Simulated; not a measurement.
**Element substitutions in CdS**

The parent structure is CdS in the wurtzite structure (space group P6_3mc, No. 186; a = 4.1235 Å, c = 6.7111 Å).

Each row replaces one element on all its sites; cell and atoms are relaxed.

Calculations: PBEsol (PAW, no SOC).

```csv
case,density,shortest interatomic distance,space group
base,4.86 g/cm³,2.521 Å,P6_3mc (No. 186)
S → Si,4.82 g/cm³,2.611 Å,P6_3/mmc (No. 194)
S → Pd,7.67 g/cm³,2.630 Å,P6_3/mmc (No. 194)
Cd → Ag,5.38 g/cm³,2.396 Å,P6_3mc (No. 186)
```

Whether these cells are dynamically stable was not tested. As relaxed here, CdSi, CdPd and AgS are hypothetical phases, not in the database extracts checked. All final runs are without spin polarisation.
